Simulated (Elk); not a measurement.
Input and output of a self-consistent single point for GeTe (R3m, 2 atoms in the cell) (Elk).

Computed with PBE, spin-orbit coupling in second variation, all-electron FP-LAPW, Elk's shipped species files, LAPW+lo basis in Elk 10.2.4.

```xyz
2
Lattice="2.0543 1.1860 3.6084 -2.0543 1.1860 3.6084 0.0000 -2.3721 3.6084" Properties=species:S:1:pos:R:3 pbc="T T T"
Ge     0.0000     0.0000    10.7411
Te     0.0000     0.0000     5.7241
```

Reference input (self-consistent single point, DFT, PBE, all-electron FP-LAPW, Elk's shipped species files, LAPW+lo basis): xctype = 20; rgkmax = 8; stype = 0; swidth = 0.0001 Ha; ngridk = 10 10 10; gmaxvr = 16 1/bohr; nxoapwlo = 1; rmtscf = 0.98. This run's input differs from it in these lines:

```diff
@@ -5,2 +5,5 @@
   20
+
+spinorb
+  .true.
 
@@ -17,2 +20,8 @@
   0.98
+
+lmaxi
+  3
+
+nempty
+  10
```

Output, abridged:

```
│ Self-consistent loop started │
│ Loop number : 1 │
 total energy                :     -8904.18907759
 total moment                :   0.9956843063E-17 -0.2836185579E-19 -0.1023561077E-18
│ Loop number : 2 │
 total energy                :     -8904.14766132
 total moment                :   0.1042271431E-16 -0.3630048919E-19  0.8988188909E-19
RMS change in Kohn-Sham potential (target) :   0.8441669696E-01 (  0.1000000000E-05)
Absolute change in total energy (target)   :   0.4141626341E-01 (  0.1000000000E-03)
│ Loop number : 3 │
 total energy                :     -8902.93510776
   [... lines left out ...]
 total energy                :     -8896.17606110
 total moment                :   0.6965305935E-16 -0.1593668901E-19  0.6332647957E-19
RMS change in Kohn-Sham potential (target) :   0.5852785099E-07 (  0.1000000000E-05)
Absolute change in total energy (target)   :   0.2575278704E-03 (  0.1000000000E-03)
│ Loop number : 14 │
 total energy                :     -8896.17606335
 total moment                :   0.6959312391E-16  0.5009063305E-19 -0.5892626763E-19
RMS change in Kohn-Sham potential (target) :   0.1746496493E-07 (  0.1000000000E-05)
Absolute change in total energy (target)   :   0.6213287634E-04 (  0.1000000000E-03)
Convergence targets achieved

│ Loop number : 15 │

Energies :
 Fermi                       :     0.244804308840
 xc effective B-field        :    -0.447236911454E-08
 external B-field            :      0.00000000000
 total energy                :     -8896.17606166
 (external B-field energy excluded from total)

Density of states at Fermi energy :   0.8140982707E-05
 (states/Hartree/unit cell)

Estimated indirect band gap :   0.1295155604E-01
 from k-point    138 to k-point      6
Estimated direct band gap   :   0.2325906023E-01
 at k-point      6

Charges :
 core                        :    54.00000000
 valence                     :    30.00000000
 interstitial                :    3.917314449
 muffin-tins (core leakage)
  species :    1 (Ge)
   atom    1                 :    30.26382987     (  0.4361622719E-03)
   [... lines left out ...]
 muffin-tins
  species :    1 (Ge)
   atom    1                 :  -0.2811439387E-19  0.1823458377E-20  0.7889432335E-20
  species :    2 (Te)
   atom    1                 :   0.3792714789E-20 -0.2710356454E-20 -0.2279737071E-19
 total in muffin-tins        :  -0.2432167908E-19 -0.8868980765E-21 -0.1490793837E-19
 total moment                :   0.6959640459E-16 -0.2066204492E-19 -0.4805153076E-20

│ Self-consistent loop stopped │
```

The run converged in 15 iterations. The count includes the last loop, which Elk runs after its targets are met. Against the reference run the gap on the mesh goes from 0.462 to 0.352 eV.

The starting cell comes from a database of computed structures (which also holds hypothetical and non-ambient phases and stackings), without a prior relaxation at this level. Its lattice was rescaled by a random factor within 2.5 % of one. Values depend on the basis (sphere radii, cutoffs, local orbitals), which need not be converged.

These are the values that this program gave, and no reference: the basis lacks p1/2 orbitals, which heavy p elements need under spin-orbit coupling.

Cost on one core of a shared machine: roughly 5 min.
